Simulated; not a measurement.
MoTe2, thickness series

The parent structure is MoTe2 in the 2H-MoS2 type structure (space group P6_3/mmc, No. 194; a = 3.497 Å, c = 13.696 Å; layered, stacked along the Cartesian z axis).

Free-standing slabs (3 atom(s) a layer) normal to the stacking axis with 15 Å of vacuum; in-plane cell relaxed.

Level of theory: PBE-D3(BJ), PAW, cutoff 420 eV, without spin-orbit coupling.

Notes on the quantities. excess energy per area of both faces: slab less bulk energy over the cell's area: twice a surface energy; hole mass: in plane.

```json
[
 {"case": "base", "excess energy per area of both faces": "–", "hole mass": "–", "thickness between the outermost nuclei": "–", "in-plane lattice parameter a": "3.497 Å", "band gap": "0.60 eV"},
 {"case": "1 layer", "excess energy per area of both faces": "0.60 J/m²", "hole mass": "[?]", "thickness between the outermost nuclei": "[?]", "in-plane lattice parameter a": "3.504 Å", "band gap": "1.19 eV"},
 {"case": "2 layers", "excess energy per area of both faces": "0.62 J/m²", "hole mass": "–", "thickness between the outermost nuclei": "10.48 Å", "in-plane lattice parameter a": "3.500 Å", "band gap": "0.83 eV"},
 {"case": "3 layers", "excess energy per area of both faces": "0.63 J/m²", "hole mass": "1.6 mₑ (at Γ)", "thickness between the outermost nuclei": "17.34 Å", "in-plane lattice parameter a": "3.499 Å", "band gap": "[?]"},
 {"case": "4 layers", "excess energy per area of both faces": "0.63 J/m²", "hole mass": "1.3 mₑ (at Γ)", "thickness between the outermost nuclei": "[?]", "in-plane lattice parameter a": "3.498 Å", "band gap": "0.68 eV"}
]
```

Question: Some entries are withheld; estimate them.

Answer: 
- 1 layer, hole mass: 0.71 mₑ (at K)
- 1 layer, thickness between the outermost nuclei: 3.63 Å
- 3 layers, band gap: 0.72 eV
- 4 layers, thickness between the outermost nuclei: 24.19 Å

Slab and bulk use different k-meshes, which limits the precision of the excess energy. With Te present, leaving out spin-orbit coupling can change the band edges. Effective masses come from finite differences of ±0.01 Å⁻¹. No phonon test of stability was made. The program warned that a D3 coordination switch lies within reach, so dispersion energies are less smooth here.
